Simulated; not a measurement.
Start from Ag3SI in the anti-perovskite structure (space group Pm-3m, No. 221).

```xyz
5
Lattice="4.8687 0.0000 0.0000 0.0000 4.8687 0.0000 0.0000 0.0000 4.8687" Properties=species:S:1:pos:R:3 pbc="T T T"
Ag     2.4343     2.4343     0.0000
Ag     0.0000     2.4343     2.4343
Ag     2.4343     0.0000     2.4343
S      2.4343     2.4343     2.4343
I      0.0000     0.0000     0.0000
```

Cartesian axes are those of the cell as printed.

Method: PBEsol, PAW, 420 eV (without spin-orbit coupling).

Now apply this change: uniaxial strain ε_zz = +6.00 %, all other strain components held at zero, atoms relaxed at fixed cell.

Problem. Predict the stress tensor and what it implies for the stiffness.

Solution. Stress of the strained cell less that of the base (GPa, compression positive):
```
  -2.18    0.00    0.00
   0.00   -2.18    0.00
   0.00    0.00   -3.83
```

Then −Δσ_ii/ε with ε = 0.0600 gives secant stiffness values (nonlinear terms included at this strain): C33 ≈ 64 GPa, C13 ≈ 36 GPa and C23 ≈ 36 GPa.

As a check, the harmonic strain energy −½ V₀ Δσ:ε is 17 meV/atom; the computed energy rise is 19 meV/atom.

Stability against distortions was not tested.
